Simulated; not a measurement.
This concerns the surface energy of the Ag(100) slab, the mean of its two faces. Reaction: 13 Ag (fcc) → cell A.

Cell A: a slab of Ag (fcc, Fm-3m) cut along (100), 13 atoms, square cell of 2.93 Å (8.6 Å²), symmetry P4/mmm, 24.8 Å thick under 16 Å of vacuum, in-plane vectors held at the crystal's; planes from bottom to top: Ag × 13; all atoms within 0.5 Å of the crystal's sites, so no reconstruction; spin state with PBE: run without spin, k-point mesh 16×16×1.
```xyz
13
Lattice="2.9334 0.0000 0.0000 0.0000 2.9334 0.0000 0.0000 0.0000 40.8909" Properties=species:S:1:pos:R:3 pbc="T T T"
Ag     0.0000     0.0000     8.0437
Ag     1.4667     1.4667    10.0769
Ag     0.0000     0.0000    12.1537
Ag     1.4667     1.4667    14.2294
Ag     0.0000     0.0000    16.3015
Ag     1.4667     1.4667    18.3733
Ag     0.0000     0.0000    20.4455
Ag     1.4667     1.4667    22.5176
Ag     0.0000     0.0000    24.5894
Ag     1.4667     1.4667    26.6615
Ag     0.0000     0.0000    28.7372
Ag     1.4667     1.4667    30.8141
Ag     0.0000     0.0000    32.8472
```

Reference: Ag (fcc, Fm-3m), 1 atom in the cell, a perfect crystal on lattice vectors that match the other cells', k-point mesh 16×16×22 on the run's own vectors.

Computed with an electronic-structure code (plane waves, PAW), its PAW set soft_1, cutoff 500 eV. The structures are at rest with PBE, within the held lattices; other levels are single points on them. Neutral cells; Fermi-Dirac smearing of at most 0.10 eV in the solids, energies taken to zero width. The lattices are those relaxed with PBE, so at other levels the solids can be strained. A dispersion term (D3(BJ), or D4 for r2SCAN) was computed beside these levels and is taken off wherever the name lacks it. Nuclei at rest; no vibrational terms. The structures are the rest points that the relaxations reached, not proven lowest. No correction for cell size.

Task: Give the value at the level r2SCAN.

Result: 1.02 J/m², for 13 Ag (fcc) → cell A.

The program is a code for electronic structure.
